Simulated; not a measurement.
Base system: KCl in the rock salt structure (space group Fm-3m, No. 225; a = 6.244 Å). Axes: x, y, z lie along the cube axes.

Calculations: PBEsol/PAW, without spin-orbit coupling.

A first run, uniaxial strain ε_zz = +0.99 %, gives secant values C11 ≈ 40 GPa and C12 ≈ 6.0 GPa from its stress. A second run applies biaxial strain −2.44 %, plane normal [001], relaxed out of plane.

Question: What does linear elasticity predict for −ε⊥/ε∥ in the second run, and what does the run give?

Answer: Linear elasticity: 2 C12/C11 = 0.30. The run gives 0.29; any difference comes from nonlinear terms at these strains and numerical noise.

Stability against distortions was not tested.
